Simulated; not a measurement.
Start of a relaxation of GaP0.375As0.625 (wurtzite type, (0001) cell of 16 atoms) strained to GaP (held in plane at the lattice of GaP; the alloy is one fixed pattern in a 16-atom cell, repeated, and so ordered):

```xyz
16
Lattice="7.7632 0.0000 0.0000 -3.8816 6.7231 0.0000 0.0000 0.0000 6.6935" Properties=species:S:1:pos:R:3 pbc="T T T"
Ga     0.0000     2.2410     0.0000
Ga    -1.9408     5.6026     0.0000
Ga     3.8816     2.2410     0.0000
Ga     1.9408     5.6026     0.0000
As     0.0000     2.2410     2.5168
P     -1.9408     5.6026     2.5168
P      3.8816     2.2410     2.5168
P      1.9408     5.6026     2.5168
Ga     1.9408     1.1205     3.3467
Ga     0.0000     4.4821     3.3467
Ga     5.8224     1.1205     3.3467
Ga     3.8816     4.4821     3.3467
As     1.9408     1.1205     5.8635
As     0.0000     4.4821     5.8635
As     5.8224     1.1205     5.8635
As     3.8816     4.4821     5.8635
```

Calculation: PBE (plane waves to 420 eV, PAW). Scalar-relativistic, without spin–orbit coupling. Its k-point mesh 5×5×5, Fermi–Dirac width 0.01 eV.

Held fixed: cell quantities a, b, angles; free forces relaxed under 0.015 eV/Å.

Task: What does it relax into, and how much energy is released?

Result: The energy falls by 0.258 eV, and the end has space group P3m1, which the start had and the run cannot lower.

```xyz
16
Lattice="7.7632 0.0000 0.0000 -3.8816 6.7231 0.0000 0.0000 0.0000 6.6322" Properties=species:S:1:pos:R:3 pbc="T T T"
Ga     0.0000     2.2410    -0.0106
Ga    -1.9428     5.6015     0.0876
Ga     3.8816     2.2433     0.0876
Ga     1.9428     5.6015     0.0876
As     0.0000     2.2410     2.4596
P     -1.9446     5.6004     2.4802
P      3.8816     2.2455     2.4802
P      1.9446     5.6004     2.4802
Ga     1.9840     1.0956     3.2992
Ga     0.0000     4.5319     3.2992
Ga     5.7792     1.0956     3.2992
Ga     3.8816     4.4821     3.3009
As     1.9594     1.1098     5.7785
As     0.0000     4.5035     5.7785
As     5.8038     1.1098     5.7785
As     3.8816     4.4821     5.7924
```
